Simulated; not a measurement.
## Response to strain in Ag

The parent structure is Ag in the fcc (Cu type) structure (space group Fm-3m, No. 225; a = 4.001 Å; relaxed with 0.1 eV smearing). Axes: x, y, z lie along the cube axes.

Strains are applied to the cell and any free atomic positions relax; under biaxial strain the out-of-plane vector relaxes too.

Calculations: LDA, PAW, 420 eV (without spin-orbit coupling).

Candidates:
(a) biaxial strain +2.50 %, plane normal [111], relaxed out of plane
(b) biaxial strain −0.83 %, plane normal [111], relaxed out of plane
(c) biaxial strain −2.50 %, plane normal [111], relaxed out of plane
(d) biaxial strain +1.67 %, plane normal [111], relaxed out of plane

**Question.** Order them by out-of-plane strain, highest first.

**Answer.** (c) biaxial strain −2.50 %, plane normal [111], relaxed out of plane (+2.26 %), (b) biaxial strain −0.83 %, plane normal [111], relaxed out of plane (+0.74 %), (d) biaxial strain +1.67 %, plane normal [111], relaxed out of plane (-1.49 %), (a) biaxial strain +2.50 %, plane normal [111], relaxed out of plane (-2.26 %)

No phonon test of stability was made.
